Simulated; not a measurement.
ScAl3, response to strain

Take ScAl₃ in the Cu3Au type structure (space group Pm-3m, No. 221; a = 4.107 Å; relaxed with 0.1 eV smearing) as the base. Axes: x, y, z lie along the cube axes.

Strains are applied to the cell and any free atomic positions relax; under biaxial strain the out-of-plane vector relaxes too.

Levels (PAW): PBE (420 eV, spin-orbit coupling left out); r2SCAN (500 eV, without spin-orbit coupling); PBE+SOC (420 eV, with spin-orbit coupling).

Pressures by level, all at the geometries relaxed with PBE:

```csv
case,PBE,r2SCAN,PBE+SOC
base,0.0 GPa,-1.3 GPa,0.0 GPa
"biaxial strain −1.33 %, plane normal [001], relaxed out of plane",1.9 GPa,0.6 GPa,1.9 GPa
"biaxial strain −0.62 %, plane normal [001], relaxed out of plane",0.9 GPa,-0.5 GPa,0.9 GPa
"biaxial strain +1.54 %, plane normal [001], relaxed out of plane",-1.9 GPa,-3.3 GPa,-1.9 GPa
"biaxial strain +1.89 %, plane normal [001], relaxed out of plane",-2.3 GPa,-3.7 GPa,-2.3 GPa
"biaxial strain +1.56 %, plane normal [110], relaxed out of plane",-2.0 GPa,-3.3 GPa,-2.0 GPa
```

Single points use the geometry relaxed with PBE. Their cutoffs differ, which shifts pressures a little. Differences between runs with and without spin-orbit coupling are approximate. Whether these cells are dynamically stable was not tested. The runs without spin-orbit coupling are not spin-polarised.
